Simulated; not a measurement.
An input (PBEsol, no spin-orbit coupling):

Input:
```yaml
crystal:
  lattice:
    - [4.855605042, 0, 0]
    - [0, 4.855605042, 0]
    - [0, 0, 4.7935018246]
  atoms:
    - { symbol: Cs, position: [0.5, 0.5, 0.5] }
    - { symbol: Pb, position: [0, 0, 0] }
    - { symbol: F, position: [0, 0.5, 0] }
    - { symbol: F, position: [0.5, 0, 0] }
    - { symbol: F, position: [0, 0, 0.5] }
basis: { ecutwfc: 420, ecutrho_ratio: 4, xc_grid: 2, fft_grid_basis: typed }
kpoints: { mp_grid: { grid: [7, 7, 7] } }
hamiltonian:
  xc: pbesol
  dispersion: none
  pseudopotentials: { kind: paw }
scf: { occupations: { method: fermi_dirac, width: 0.05 } }
relax: { f_tol: 0.005, max_steps: 50, cell: { stress_tol: 0.01, fix: [a, b, gamma] } }
output: { forces: true, stress: true }
checkpoint: { write: state.ck, write_every: 1000 }
```

Problem. Which symmetry and how many k-points will the program report, and about how many plane waves at Γ?

Solution. Space group P4/mmm (ITA 123) with 16 operations, k-points 40 of 343, and 2173 plane waves at Γ.

Problem. And the final pressure?

Solution. -0.57 GPa (compression positive).

The cells carry an imposed strain or load. No phonon test of stability was made. The cell was made from CsPbF3 in the cubic perovskite structure (space group Pm-3m, No. 221) by this change: biaxial strain +0.86 %, plane normal [001], relaxed out of plane. Many cubic perovskites are stable only at high temperature; tilts and polar distortions were not tested.
